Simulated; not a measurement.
Start from YWN₃ (space group R3c, No. 161; a = 5.523 Å, c = 13.593 Å (hexagonal axes); a cell from a computed database, its experimental status unchecked).

Level of theory: Kohn–Sham DFT with the PBEsol functional, run with PAW and 420 eV plane waves, without spin-orbit coupling.

For the base:

* **Pressure**: 0.0 kbar

Perturbation: the cell is scaled by 0.9602 in all directions, atoms relaxed at fixed cell.

Task: What does the calculation give for the pressure, largest internal atomic displacement and energy relative to the base after the change?

Result: The pressure (mean of the normal stresses, compression positive) goes from zero to 354.0 kbar; the largest internal atomic displacement amounts to 0.077 Å; the energy increases by 134 meV/atom.

The cells carry an imposed strain or load. Stability against distortions was not tested.
